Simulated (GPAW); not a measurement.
## Several settings converged on KCl (I4mm, 2 atoms in the cell)

```
KCl
1.0
    0.00000     3.13557     3.13557
    3.13557     0.00000     3.13557
    3.13557     3.13557     0.00000
K Cl
1 1
Direct
  0.00797   0.00797   0.99203
  0.50000   0.50000   0.50000
```

Base method: PBE, real-space grid, GPAW PAW datasets PBE (gpaw-data 1.0.1) run with GPAW.

Base settings: mode = fd; h = 0.2 Å; xc = PBE; kpts = 3 3 3; mesh shift (steps) = 0 0 0; occupations.name = fermi-dirac; occupations.width = 0.02 eV; nbands = -8; convergence.forces = 0.001 eV/Å; convergence.bands = -6.

Core times come from one kind of shared machine, to one figure; runs under 30 s give none.

**Shifted k-point meshes**

In this ladder: kpts_shift = 0.5 0.5 0.5.

Shifted meshes do not hold Γ, so a gap read on them misses any band edge there.

Only quantities that move along the ladder and can be compared are tabulated.

| kpts | free energy less the last step's (meV/atom) | gap on the mesh (eV) | core time / last (rough) |
|---|---|---|---|
| 2 2 2 | -4.16 | 6.666 | – |
| 4 4 4 | 0.00 | 5.658 | 0.08 |
| 6 6 6 | 0.00 | 5.427 | 0.2 |
| 8 8 8 | 0.00 | 5.342 | 0.5 |
| 9 9 9 | 0.00 | 5.319 | 0.8 |
| 11 11 11 | 0.00 | 5.290 | 1 |

Coarsest kpts that holds the free energy within 1 meV/atom of the last step, with all finer ones: 4 4 4, at about 0.08 of the last step's time; the step before is off by 4.2 meV/atom.

**The width of Fermi-Dirac smearing**

The mesh stays at the base's, so the ladder's end is converged at best in this setting alone.

Only quantities that move along the ladder and can be compared are tabulated.

| occupations.width | free energy less the last step's (meV/atom) |
|---|---|
| 1 eV | -100.35 |
| 0.5 eV | -1.55 |
| 0.2 eV | 0.00 |
| 0.1 eV | 0.00 |

Widest occupations.width that holds the free energy within 0.5 meV/atom of the last step, with all finer ones: 0.2 eV; the step before is off by 1.6 meV/atom.

On the base run: the starting cell has typed, rounded lattice constants, without a prior relaxation at this level. Its lattice was rescaled by up to half a per cent. One atom was moved a little off its site on purpose.
